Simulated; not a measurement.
A 97-atom cell of Ga vacancy + 2 H in wurtzite GaN, charge 0, off equilibrium (a step of a relaxation). Method: PBE, PAW (plane waves to 420 eV). 2×2×2 shifted k-points, spin-polarised from a moment of 1 μB. The relaxation began from the geometry relaxed at the charge before, with small random moves. Other starts of this defect can end lower.

```
97
Lattice="9.655 0.000 0.000 0.000 11.149 0.000 0.000 0.000 10.486" Properties=species:S:1:pos:R:3 pbc="T T T"
Ga    -0.009     3.703     2.580
Ga     1.594     0.935     2.602
Ga     1.624     4.669     5.271
N      0.012     1.860     1.974
N     -0.027     3.810     4.573
N      1.686     0.852     4.563
N      1.610     4.648     1.968
Ga    -0.005     1.853    10.488
Ga    -0.020     3.710     7.843
Ga     1.579     0.918     7.858
Ga     1.603     4.644    10.479
N      0.008     1.851     7.346
N     -0.009     3.721     9.849
N      1.611     0.921     9.857
N      1.603     4.650     7.215
Ga    -0.008     7.432     5.244
Ga    -0.001     9.286     2.608
Ga     1.606     6.498     2.617
Ga     1.621    10.178     5.229
N     -0.002     7.423     1.974
N      0.002     9.287     4.607
N      1.606     6.504     4.593
N      1.610    10.207     1.968
Ga     0.000     7.430    10.484
Ga    -0.007     9.288     7.862
Ga     1.607     6.507     7.864
Ga     1.605    10.212    10.480
N     -0.002     7.423     7.218
N     -0.001     9.287     9.838
N      1.605     6.502     9.839
N      1.625    10.204     7.225
Ga     3.231     1.875     5.265
Ga     3.213     3.717     2.622
Ga     4.828     0.929     2.627
Ga     4.827     4.633     5.235
N      3.217     1.855     1.977
N      3.216     3.708     4.584
N      4.817     0.922     4.596
N      4.819     4.643     1.966
Ga     3.217     1.851    10.484
Ga     3.218     3.713     7.869
Ga     4.822     0.919     7.869
Ga     4.823     4.638    10.480
N      3.229     1.855     7.216
N      3.215     3.710     9.842
N      4.821     0.925     9.845
N      4.823     4.644     7.211
Ga     3.219     7.424     5.241
Ga     3.222     9.285     2.612
Ga     4.825     6.500     2.617
Ga     4.835    10.217     5.240
N      3.216     7.424     1.969
N      3.226     9.273     4.589
N      4.824     6.490     4.591
N      4.830    10.216     1.973
Ga     3.219     7.430    10.484
Ga     3.210     9.293     7.863
Ga     4.825     6.502     7.867
Ga     4.827    10.216    10.484
N      3.217     7.429     7.217
N      3.221     9.284     9.836
N      4.823     6.498     9.837
N      4.828    10.210     7.217
Ga     6.444     1.845     5.237
Ga     6.427     3.715     2.617
Ga     8.030     0.928     2.680
Ga     8.018     4.677     5.265
N      6.433     1.858     1.971
N      6.413     3.719     4.595
N      7.946     0.864     4.547
N      8.034     4.646     1.964
Ga     6.436     1.854    10.491
Ga     6.425     3.701     7.857
Ga     8.044     0.947     7.841
Ga     8.040     4.644    10.475
N      6.442     1.857     7.234
N      6.429     3.710     9.832
N      8.038     0.920     9.857
N      8.046     4.637     7.214
Ga     6.429     7.433     5.244
Ga     6.438     9.286     2.623
Ga     8.039     6.497     2.619
Ga     8.061    10.219     5.248
N      6.431     7.425     1.973
N      6.431     9.278     4.594
N      8.037     6.514     4.594
N      8.045    10.206     1.971
Ga     6.434     7.432    10.487
Ga     6.434     9.289     7.863
Ga     8.044     6.508     7.872
Ga     8.043    10.224    10.488
N      6.432     7.423     7.219
N      6.434     9.285     9.842
N      8.040     6.502     9.841
N      8.044    10.203     7.213
H     -0.098     2.861     4.933
H      0.819     1.264     4.955
```

Task: Which atoms (counted from 1) feel the largest forces, and how much energy is released by the end of this relaxation?

Result: 
| atom | Fx | Fy | Fz | size (eV/Å) |
|---|---|---|---|---|
| Ga66 | 0.31 | -0.02 | -1.03 | 1.07 |
| N70 | -0.10 | -0.07 | 0.84 | 0.85 |
| N5 | 0.26 | 0.43 | -0.33 | 0.60 |
| N6 | -0.23 | 0.43 | 0.23 | 0.54 |
| Ga10 | 0.51 | -0.01 | 0.02 | 0.51 |
Relaxation lowers the energy by 0.13 eV.
